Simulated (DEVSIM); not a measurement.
## illuminated InP p-on-n cell, one wavelength

Device: illuminated InP p-on-n cell, one wavelength, at 300 K.

```
layer (left to right)  material  thickness (μm)  Nd (cm⁻³)  Na (cm⁻³)  τn (s)  τp (s)  absorption coefficient (cm⁻¹)
---------------------  --------  --------------  ---------  ---------  ------  ------  -----------------------------
1                           InP           0.150          -     5.9e17  1.8e-9  1.4e-9                          31000
2                           InP            1.50     1.3e16          -  2.3e-9  2.3e-9                          31000
```

Left contact: ohmic, minority electron recombination velocity 8000 cm/s. Right contact: ohmic, minority hole recombination velocity 100 cm/s. Voltage is applied to the left contact. Recombination: SRH at mid-gap, radiative, Auger. Light enters at the left, 9.1e17 photons cm⁻² s⁻¹, one pass, no reflection. Mobility is μmin + (μ − μmin)/(1 + (N/Nref)^α).

This is a model device: material constants are rounded textbook-type values typed into the input, and sizes, dopings and lifetimes were drawn at random. Values at 300 K.

```
parameter          InP
-------------  -------
gap (eV)         1.344
affinity (eV)     4.38
permittivity      12.5
Nc (cm⁻³)       5.7e17
Nv (cm⁻³)       1.1e19
μn (cm²/Vs)       5200
μp (cm²/Vs)        170
μn,min             400
μp,min              10
Nref,n            3e17
Nref,p          4.9e17
αn                0.47
αp                0.62
B (cm³/s)      1.2e-10
Cn (cm⁶/s)       9e-31
Cp (cm⁶/s)       9e-31
```

Simulated with DEVSIM: 1D drift-diffusion, Boltzmann statistics, complete ionisation; no tunnelling, impact ionisation, image-force lowering or self-heating.

```
Property                                                  Result
---------------------------------------------------  -----------
Potential step across the device at zero bias            1.171 V
Largest field in the device at zero bias              69000 V/cm
Dark forward voltage at 1 A/cm²                          0.951 V
Dark forward voltage at 100 A/cm²                        1.104 V
Short-circuit current                                 139 mA/cm²
Open-circuit voltage                                     0.887 V
Fill factor                                                 0.80
Largest power                                        98.8 mW/cm²
Share of generated pairs collected at short circuit        0.957
```

Dark reverse current:

```json
[
 {"V (V)": "-0.04", "J (A/cm²)": "-6.5e-10"},
 {"V (V)": "-0.10", "J (A/cm²)": "-1.3e-9"},
 {"V (V)": "-0.20", "J (A/cm²)": "-2.2e-9"},
 {"V (V)": "-0.30", "J (A/cm²)": "-3.1e-9"},
 {"V (V)": "-0.40", "J (A/cm²)": "-3.8e-9"},
 {"V (V)": "-0.60", "J (A/cm²)": "-5.3e-9"},
 {"V (V)": "-0.80", "J (A/cm²)": "-6.6e-9"},
 {"V (V)": "-1.00", "J (A/cm²)": "-7.8e-9"},
 {"V (V)": "-1.30", "J (A/cm²)": "-9.5e-9"},
 {"V (V)": "-1.60", "J (A/cm²)": "-1.1e-8"},
 {"V (V)": "-2.00", "J (A/cm²)": "-1.3e-8"}
]
```

Small-signal capacitance in reverse bias (quasi-static):

```csv
V (V),C (nF/cm²)
-0.04,31.3
-0.1,30.5
-0.2,29.3
-0.3,28.3
-0.4,27.3
-0.6,25.6
-0.8,24.3
-1,23.1
-1.3,21.6
-1.6,20.4
-2,19.0
```
